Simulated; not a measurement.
## SiH4 on C(111):H with two NH2

Substrate model: C(111) 1x1 surface, 12 top atoms, 3 bilayers, bottom bilayer H-capped and fixed, every top atom capped by H; cell 7.5 x 8.7 Å; two neighbouring H replaced by NH2; about 5 Å thick over the host's atoms, 36 atoms held. Method: PBE-D3(BJ) (plane waves to 420 eV, PAW). k mesh 2 x 1 x 1. The slab states were run without spin polarisation. Slab thickness, cell and mesh are as stated and are not converged limits. Each barrier is the saddle point's height over the relaxed start (climbing-image NEB, finished by a saddle search where needed); no vibrational corrections are included. The saddle order is not shown. The ends were relaxed from one prepared geometry each.

1. The surface fragment of SiH4 exchanges a second ligand with a neighbouring N-H group, starting from the surface left by an earlier step (SiH4 exchanges a ligand with a surface N-H group and H2 forms), after H2 has left: barrier 1.34 eV forward and 1.68 eV back, reaction energy -0.33 eV. Moving H2 into the gas changes the energy by +0.07 eV.
2. NH3 attacks the fragment of SiH4 (twice exchanged) and H2 forms, starting from the surface left by an earlier step (the surface fragment of SiH4 exchanges a second ligand with a neighbouring N-H group), after H2 has left: the top lies 1.35 eV over the relaxed start and the relaxed end at -0.32 eV, but the images round the top stand far apart, so the path may hold more than one step (the top comes from a saddle search, the energies along the path from an unfinished band). The reagent first adsorbs with -0.33 eV. Moving H2 into the gas changes the energy by +0.03 eV.

Negative energies mean that energy is released. Adsorption energies are against the free molecule and the surface state that the step starts from.
